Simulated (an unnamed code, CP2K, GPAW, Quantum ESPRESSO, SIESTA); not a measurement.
# Code comparison for MgSe (Fm-3m, 2 atoms in the cell)

Relaxation of cell and atoms.

```
CELL_PARAMETERS angstrom
      0.00000     2.73000     2.73000
      2.73000     0.00000     2.73000
      2.73000     2.73000     0.00000
ATOMIC_POSITIONS crystal
  Mg 0.00000 0.00000 0.00000
  Se 0.50000 0.50000 0.50000
```

Shared settings, as the unnamed code writes them: kpoints.mp_grid.grid = 8 8 8; scf.occupations.method = fermi_dirac; scf.occupations.width = 0.01 eV. Potentials and cutoffs stand in the table.

```tsv
code	model	final volume (Å³/atom)	gap on the mesh (eV)	cutoff
Quantum ESPRESSO	PBE, PseudoDojo standard norm-conserving (PBE) pseudopotentials	20.90	1.762	90 Ry
SIESTA	GGA PBE, numerical atomic orbitals DZP, PseudoDojo PBE standard norm-conserving potentials (rewritten from UPF to PSML)	21.66	1.888	grid 350 Ry
CP2K	PBE, GPW, DZVP-MOLOPT-SR-GTH basis, GTH-PBE potentials (GTH_POTENTIALS)	21.49	1.592	grid 1000 Ry
unnamed code	PBE, default PAW files	20.90	1.771	420 eV
GPAW	PBE, GPAW PAW datasets PBE (gpaw-data 1.0.1)	20.86	1.771	800 eV
```

Gaps are read on the mesh.

The spread over the programs that give each value: final volume within 0.80 Å³/atom; gap on the mesh within 0.296 eV.

SIESTA and CP2K use small atom-centred bases, whose incompleteness enters pressures, forces and empty levels differently from a plane-wave cutoff. The programs treat the finite-basis stress differently while the cell relaxes: the unnamed code adds an estimate of it.

The starting cell has typed, rounded lattice constants, without a prior relaxation at this level.

Keys are those of the unnamed code.
